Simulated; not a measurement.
SrPtAs under a change: tensor shear ε_xy = −3.64 %

Start from SrPtAs (space group P6_3/mmc, No. 194; a = 4.236 Å, c = 8.927 Å; a cell from a computed database, its experimental status unchecked). Axes: x lies along a and z along c of the hexagonal cell.

One thing is altered: a pure shear with ε_xy = ε_yx = -0.0364; the atoms relax in the strained cell.

Computed with Kohn–Sham DFT with the PBEsol functional, run with PAW and 420 eV plane waves, scalar-relativistic without spin-orbit coupling. k-mesh 13×13×6 (Γ-centred); smearing 0.05 eV (Fermi–Dirac).

```csv
quantity,base,changed,shift
volume per atom,23.12 Å³,23.09 Å³,-0.03 Å³
space group,P6_3/mmc (No. 194),P2_1/m (No. 11),–
energy relative to the base (free energy F),0 meV/atom,+12 meV/atom,+12 meV/atom
"pressure (mean of the normal stresses, compression positive)",0.0 GPa,0.2 GPa,+0.2 GPa
band gap,zero,zero,–
"stress (xx, yy, zz, yz, xz, xy; compression positive) (rough)",–,"(0.4, -0.1, 0.2, 0.0, 0.0, 2.4) GPa",–
```

Cost of the whole job for the changed cell (relaxation, final SCF and bands): around 10 core-minutes (rough).

Without a gap, meshes like the base's 13×13×6 leave anisotropic stresses uncertain by several tenths of a GPa, and small strain energies with them. No phonon test of stability was made. All final runs are without spin polarisation.
